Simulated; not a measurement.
## Energy of GePt (space group No. 63) less that of GePt (space group No. 62), by level of theory

No measured value is used here. The No. 63 cell is a hypothetical one of CrB type; the No. 62 cell is of MnP type.

| level (code) | value (meV/atom) |
|---|---|
| PBE | (withheld) |
| PBEsol | 136 |
| PBE-D3(BJ) | 130 |

Task: What belongs in the gaps?

Result: 
- PBE, value (meV/atom): 125

Density-functional levels without +SOC have no spin–orbit coupling. Each level is taken at its own relaxed cell. The program's density-functional and Hartree–Fock values are scalar-relativistic unless marked +SOC, with PAW data made under PBE.
